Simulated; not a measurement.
TiS2 (1×1) on TiSe2 (1×1), started at antiparallel, shifted by (1/3,2/3) (TiSe2 octahedral (1T); TiS2 octahedral (1T); facing atoms over hollows or bridges; layers strained to one cell)

These are PBE+D3(BJ) (plane waves to 420 eV, PAW) values and carry that method's errors. Scalar-relativistic, without spin–orbit coupling; the runs are not spin-polarised. Its k-point mesh 15×15×1, Fermi–Dirac width 0.05 eV. A dipole correction is on.

```
Quantity                                                                Result
------------------------------------------------------------  ----------------
gap between facing atomic planes                                        2.89 Å
step of the vacuum level across the stack (top less bottom)           +0.34 eV
in-plane strain of TiS2 against the same sheet relaxed alone            +3.3 %
interaction energy of the frozen layers                           -28.6 meV/Å²
interaction energy without the D3 term at this geometry            +4.2 meV/Å²
work functions of the lower and upper faces                   5.38 and 5.71 eV
```

```yaml
crystal:
  lattice:
    - [3.48297, 0.00000, 0.00000]
    - [-1.74149, 3.01634, 0.00000]
    - [0.00000, 0.00000, 27.06000]
  atoms:
    - { symbol: Se, position: [0.66667, 0.33333, 0.33652] }
    - { symbol: Ti, position: [0.00000, 0.00000, 0.39468] }
    - { symbol: Se, position: [0.33333, 0.66667, 0.45191] }
    - { symbol: S, position: [0.66667, 0.33333, 0.55888] }
    - { symbol: Ti, position: [0.33333, 0.66667, 0.61019] }
    - { symbol: S, position: [0.00000, 0.00000, 0.66111] }
```
